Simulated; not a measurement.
Consider interstitial H in monoclinic HfO2 with all lengths changed by -1 %, charge state +1. The step: H moves alone to another site; the atom moves 2.12 Å along (-0.20, 0.18, -0.34) of the unit cell; the moving atom starts with neighbours O at 0.99, O at 1.89 Å and ends with O at 0.99, O at 1.97 Å. DFT values are from the program (plane-wave PAW, 420 eV unless said) in a cell of 96 host sites, spin-restricted, static, with no finite-size correction. The charge state is imposed; whether it is stable for some Fermi level was not computed. Sites that were not tried may lie lower. For the PBE band: the saddle point's order was not checked.

```
Level                                                              Forward barrier (eV)  Cost of the band or of the saddle's single point
-----------------------------------------------------------------  --------------------  ------------------------------------------------
PBE, the Γ point alone, band relaxed                                               0.39                      very roughly 50 core-minutes
PBE, a 2×2×2 k-point mesh shifted by half a step, same geometries                  0.39            about 12 core-minutes (a rough figure)
```

The program is a first-principles code.
